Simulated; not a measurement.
Base system: MgSe in the rock salt structure (space group Fm-3m, No. 225; a = 5.5080 Å). Axes: x, y, z lie along the cube axes.

Calculations: PBE/PAW, spin-orbit coupling left out.

Before the change:

| Property | Result |
|---|---|
| Electron mass | 0.48 mₑ along k, 0.24 mₑ across (at X) |

It is then changed as follows: the cell is compressed by 2.00 % along z with no lateral relaxation, atoms relaxed at fixed cell.

Task: What does the calculation give for the energy relative to the base after the change?

Result: The energy increases by 3.2 meV/atom.

Task: Predict the new electron mass.

Result: The electron mass goes from 0.48 mₑ along k, 0.24 mₑ across (at X) to 0.46 mₑ along k, 0.24 mₑ across (at X).

The levels and masses belong to the bands next to the band gap. The cells carry an imposed strain or load. Effective masses come from finite differences of ±0.01 Å⁻¹. Along k means along the line from Γ to the band edge. Stability against distortions was not tested.
